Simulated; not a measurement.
Base system: NbC in the rock salt structure (space group Fm-3m, No. 225; a = 4.482 Å; relaxed with 0.1 eV smearing). Axes: x, y, z lie along the cube axes.

Level of theory: r2SCAN/PAW, no spin-orbit coupling.

For the base:

- Shortest interatomic distance = 2.241 Å

It is then changed as follows: the cell is stretched by 0.48 % along x with no lateral relaxation, atoms relaxed at fixed cell.

Q: Predict the new stress.

A: The stress (xx, yy, zz, yz, xz, xy; compression positive) comes out as (-3.1, -0.6, -0.6, 0.0, 0.0, 0.0) GPa.

Q: How does this affect the energy relative to the base?

A: The energy grows by 0.5 meV/atom.

Q: What does the calculation give for the shortest interatomic distance after the change?

A: The shortest interatomic distance is still 2.241 Å.

The cells carry an imposed strain or load. Stability against distortions was not tested. The final runs are not spin-polarised. An odd electron count without spin: NbC.
